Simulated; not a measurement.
SrSnO₃ (I4/mcm, No. 140, 10 atoms in the cell; start mp-12867; another space group than a measured phase of this formula), treated with PBE-D3(BJ) (plane waves, PAW).

Settings: plane-wave cutoff 500 eV, 10×10×10 k mesh, Fermi–Dirac smearing 0.05 eV, scalar-relativistic PAW data made under PBE.

Cell (relaxed at this level):

Space group I4/mcm (No. 140); a = 5.6921 Å, b = 5.6921 Å, c = 8.2931 Å, α = 90.00°, β = 90.00°, γ = 90.00°

```json
[
 {"atom": "Sr", "site": "4b", "symmetry": "-42m", "x": "0.0000", "y": "0.5000", "z": "0.2500"},
 {"atom": "Sn", "site": "4c", "symmetry": "4/m..", "x": "0.0000", "y": "0.0000", "z": "0.0000"},
 {"atom": "O", "site": "8h", "symmetry": "m.2m", "x": "0.3079", "y": "0.1921", "z": "0.0000"},
 {"atom": "O", "site": "4a", "symmetry": "422", "x": "0.0000", "y": "0.0000", "z": "0.2500"}
]
```
(The calculation used a cell of 10 atoms; values per cell refer to that cell.)

Question: What does this level give for the band gap?

Answer: 
* **band gap**: 1.79 eV (on the SCF k mesh)

Note: the relaxation could not lower the start's symmetry, so the cell can be a saddle point above a distorted one.

Spin–orbit coupling is not included.

Computed values are for the static lattice.

It cost roughly 3 core-minutes of CPU time.

A start named mp-… is a Materials Project structure, which need not be a measured phase.
